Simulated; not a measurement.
The parent structure is LiF in the rock salt structure (space group Fm-3m, No. 225).

```
CELL_PARAMETERS angstrom
      0.00000     2.03401     2.03401
      2.03401     0.00000     2.03401
      2.03401     2.03401     0.00000
ATOMIC_POSITIONS crystal
  Li 0.00000 0.00000 0.00000
  F  0.50000 0.50000 0.50000
```

Cartesian axes are those of the cell as printed.

All numbers come from an electronic-structure code, PBE, PAW, cutoff 420 eV, no spin-orbit coupling.

Before the change:

| Quantity | Result |
|---|---|
| Band gap | 8.83 eV |
| Gap character | direct at Γ |
| Electron mass | 0.86 mₑ (at Γ) |

It is then changed as follows: biaxial strain +2.08 %, plane normal [111], relaxed out of plane (Cartesian); in-plane vectors clamped, the third vector and the atoms free.

**Question.** What does the calculation give for the band gap, gap character, out-of-plane strain and electron mass after the change?

**Answer.** The band gap shrinks by 0.37 eV, from 8.83 eV to 8.46 eV; the gap character stays direct at Γ; the out-of-plane strain is -0.77 %; the electron mass becomes 0.85 mₑ (at Γ) (base: 0.86 mₑ (at Γ)).

Effective masses come from finite differences of ±0.01 Å⁻¹. Whether these cells are dynamically stable was not tested. Labels are those of the standard path for the cell's own space group.
